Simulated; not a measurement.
A stack in vacuum: Co-slab (√7×√7) on GaN-ML (2×2), twisted by 40.9° (the planes next to the gap being Ga/N below and Co above; GaN-ML a predicted or substrate-bound sheet, here free; layers strained to one cell; started ferromagnetic); the local minimum reached from a spacing of 2.1 Å, and another start can end elsewhere.

All values below come from PBE+D3(BJ) (plane waves to 420 eV, PAW). Spin–orbit coupling is left out. Its k-point mesh 6×6×1, Fermi–Dirac width 0.05 eV. A dipole correction is on.

Question: Predict its spacing, binding and band alignment.

Answer: 
- gap between facing atomic planes: 2.21 Å
- step of the vacuum level across the stack (top less bottom): +0.71 eV
- in-plane strain of Co-slab against the same thin slab relaxed alone: -0.9 %
- interaction energy of the frozen layers: -102.7 meV/Å²
- interaction energy without the D3 term at this geometry: -53.6 meV/Å²
- work functions of the lower and upper faces: 4.40 and 5.12 eV
- estimate of the barrier from a rigid shift of the sheet's edges: withheld, since binding this strong or this close can mix the sheet's bands with the metal's
- work function of the free Co-slab face: 5.02 eV
- electron barrier by the Schottky–Mott rule, from the layers frozen as in the stack: 2.03 eV
